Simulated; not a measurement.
A geometry from early in the relaxation of SiH3 on the (0001) surface of wurtzite GaN (2x2 N adatom at H3; a constructed slab, bottom: 3 H on 4 bottom sites), one in a cell of 36 Å², started at the site 'over Ga at depth 1.1 Å #2'.

Host crystal: wurtzite GaN, with a band gap (PBE, scalar-relativistic without spin-orbit coupling).

```
CELL_PARAMETERS angstrom
      6.43695     0.00000     0.00000
     -3.21848     5.57456     0.00000
      0.00000     0.00000    32.50000
ATOMIC_POSITIONS crystal
  N  0.33363 0.16637 0.33318
  N  0.83274 0.16638 0.33321
  N  0.33362 0.66726 0.33321
  N  0.83335 0.66665 0.33094
  Ga 0.16669 0.33331 0.35248
  Ga 0.67403 0.34816 0.35132
  Ga 0.15184 0.82597 0.35132
  Ga 0.67410 0.82590 0.35124
  N  0.16667 0.33333 0.41225
  N  0.66667 0.33333 0.41225
  N  0.16667 0.83333 0.41225
  N  0.66667 0.83333 0.41225
  Ga 0.33333 0.16667 0.43214
  Ga 0.83333 0.16667 0.43214
  Ga 0.33333 0.66667 0.43214
  Ga 0.83333 0.66667 0.43214
  N  0.33312 0.16688 0.49233
  N  0.83456 0.16848 0.49280
  N  0.33152 0.66544 0.49280
  N  0.83413 0.66587 0.49286
  Ga 0.16794 0.33195 0.51293
  Ga 0.66355 0.33177 0.51284
  Ga 0.16794 0.83607 0.51277
  Ga 0.66640 0.83333 0.51183
  N  0.16780 0.33051 0.57357
  N  0.65851 0.32938 0.57368
  N  0.16788 0.83823 0.57349
  N  0.66475 0.83323 0.57209
  Ga 0.32919 0.16535 0.59844
  Ga 0.83310 0.16894 0.59125
  Ga 0.32870 0.66483 0.59134
  Ga 0.83257 0.66497 0.59096
  N  0.31975 0.16169 0.66313
  N  0.82752 0.16323 0.65159
  N  0.33129 0.66742 0.65192
  N  0.82590 0.66613 0.65101
  Ga 0.14735 0.34765 0.67836
  Ga 0.68317 0.34313 0.67625
  Ga 0.14675 0.80577 0.67764
  Ga 0.66272 0.83242 0.66096
  H  0.33200 0.16800 0.30162
  H  0.83602 0.16807 0.30164
  H  0.33193 0.66398 0.30164
  N  0.00245 0.50801 0.71377
  Si 0.76206 0.37608 0.75766
  H  0.91196 0.31664 0.78464
  H  0.71387 0.57510 0.76881
  H  0.50489 0.15223 0.76273
```

Slab: 48 atoms, 13.4 Å thick at the start with caps and adatoms under the adsorbate (thin: gaps and levels are the slab's own); k 4x4x1, smearing 0.01 eV, dipole-corrected; one frame; no symmetry held; spin-polarised, no spin-orbit, no U, no dispersion correction.

Problem. Which of the free atoms feel forces over three tenths of the largest in PBE, and what are they? Held atoms (counted from 1): 1, 2, 3, 4, 5, 6, 7, 8, 9, 10, 11, 12, 13, 14, 15, 16, 17, 18, 19, 20, 41, 42, 43.

Solution. 

```tsv
atom	Fx (eV/Å)	Fy	Fz
N44	-1.29	-1.09	1.29
Si45	1.23	0.69	-0.34
H48	0.55	0.50	-0.53
H46	-0.22	-0.02	0.51
Ga38	-0.13	-0.01	-0.52
```
